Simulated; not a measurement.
An ideal cubic perovskite cell is held by its symmetry; such compounds can tilt or shift off centre at room temperature. The starting structures come from a database of crystals and need not be the phases stable at ambient conditions.

 Where the default PAW files enter, the runs use the earlier of the program's two default sets.

Crystal: ZrPbO3 (Pm-3m, cubic perovskite, not sure to be the ambient phase, 5 atoms a cell, 14.9 Å³ an atom, -6 GPa at this level); both levels run on this one cell.

Complex bands along the normal of (001) by the program (plane waves, PAW, no spin-orbit coupling). r2SCAN gives a gap of 2.74 eV and a slowest mid-gap decay of 0.213 1/Å.

Q: What does PBE give on the same cell, and what does that do to the current through 2 nm?

A: Gap 2.29 eV, κ = 0.191 1/Å. The mid-gap transmission through 2 nm changes by exp(2 × 20 × (0.213 − 0.191)) = a factor of 2.4 against r2SCAN.

The program is an electronic-structure code.
